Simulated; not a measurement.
Take ZnInGaO$_{4}$ (space group R3m, No. 160; a = 3.315 Å, c = 25.754 Å (hexagonal axes)) as the base. This is an ordered model cell, with Ga and Zn in separate layers; in the real crystal they share the same sites in a disordered way.

The values are results of PBEsol, spin-orbit coupling left out, earlier PAW set, not measurements.

Before the change:

```
Item                      Value
-------------------  ----------
Lattice parameter a  6.264 bohr
Band gap                1.17 eV
```

The change: cell and atoms relaxed at a pressure of 9 GPa.

How does this affect the lattice parameter a and band gap?

The lattice parameter a drops by 0.0957 bohr to 6.169 bohr; the band gap grows by 0.182 eV, from 1.17 eV to 1.36 eV.

Load acts through the strain it causes; cell and atoms are relaxed under it. Whether these cells are dynamically stable was not tested. Competing high-pressure phases were not computed.
